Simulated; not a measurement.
## BP: response to strain

Consider BP in the zinc blende structure (space group F-43m, No. 216; a = 4.548 Å). Axes: x, y, z lie along the cube axes.

Strains are applied to the cell and any free atomic positions relax.

Calculations: Kohn–Sham DFT with the PBE functional, run with PAW and 420 eV plane waves, spin-orbit coupling left out, earlier PAW set.

Candidates:
(a) isotropic strain −4.73 %
(b) uniaxial strain ε_xx = −0.44 %
(c) uniaxial strain ε_xx = −2.66 %
(d) isotropic strain +2.52 %
(e) tensor shear ε_xy = −1.46 %

Notes on the quantities. energy relative to the base: free energy F.

Q: Order them by energy relative to the base, lowest first.

A: (b) uniaxial strain ε_xx = −0.44 % (+0.2 meV/atom), (e) tensor shear ε_xy = −1.46 % (+5.8 meV/atom), (c) uniaxial strain ε_xx = −2.66 % (+9.0 meV/atom), (d) isotropic strain +2.52 % (+32 meV/atom), (a) isotropic strain −4.73 % (+137 meV/atom)

Whether these cells are dynamically stable was not tested.
